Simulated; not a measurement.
Dopant-vacancy pairs in polar orthorhombic HfO2: the barrier for the dopant to change places with the neighbouring vacancy. All values below come from PBE, PAW (plane waves to 420 eV). Climbing-image NEB, static nuclei, no finite-size correction; this step alone does not carry the dopant far. The routes differ: for Cl and F the vacancy starts on a four-coordinated O site and ends on a three-coordinated one (sites 2.55 Å apart), while for N it goes between two three-coordinated sites (2.73 Å apart). Barriers are counted from the start of these routes, and the reverse hop can have quite another one.

| Dopant | Hop (Å) | Neighbours at the saddle | Cell |
|---|---|---|---|
| Cl, pair charge +3 | 1.78 | Hf at 2.42, Hf at 2.44, Hf at 2.69, Hf at 3.12; O at 2.59, O at 2.60, O at 2.91, O at 2.97, O at 3.00, O at 3.08, O at 3.10 Å | 96 sites, 2×2×2 shifted, single points at the geometries of a band on a coarser mesh |
| F, pair charge +3 | 1.91 | Hf at 2.10, Hf at 2.12; 2 O at 2.57, O at 2.63 Å | 96 sites, 2×2×2 shifted, single points at the geometries of a band on a coarser mesh |
| N, pair charge +1 | 2.10 | Hf at 1.97, Hf at 2.04; O at 2.52 Å | 96 sites, 2×2×2 shifted, single points at the geometries of a band on a coarser mesh |

Q: Rank these dopants by that barrier, lowest first.

A: F, pair charge +3 (0.31 eV), Cl, pair charge +3 (0.77 eV), N, pair charge +1 (1.02 eV)
